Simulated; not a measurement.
Start from ScCuO₂ (space group P6_3/mmc, No. 194; a = 3.2029 Å, c = 11.2843 Å). Axes: x lies along a and z along c of the hexagonal cell.

Computed with PBEsol, spin-orbit coupling left out.

Strains are applied to the cell and any free atomic positions relax.

One change was made to it. Results:

```tsv
quantity	base	after
pressure (mean of the normal stresses, compression positive)	0.00 GPa	-2.83 GPa
smallest direct gap	2.33 eV	2.34 eV
energy relative to the base (free energy F)	0 meV/atom	+4.2 meV/atom
```

Name the change that was made.
A. uniaxial strain ε_xx = +2.25 %
B. uniaxial strain ε_xx = +0.75 %
C. uniaxial strain ε_xx = +1.50 %
D. uniaxial strain ε_xx = +3.00 %

A, uniaxial strain ε_xx = +2.25 %. For comparison, the energy relative to the base in the other runs: uniaxial strain ε_xx = +3.00 % gives +7.3 meV/atom; uniaxial strain ε_xx = +0.75 % gives +0.5 meV/atom; uniaxial strain ε_xx = +1.50 % gives +1.9 meV/atom.

Whether these cells are dynamically stable was not tested. No Hubbard U is applied. The final runs are not spin-polarised.
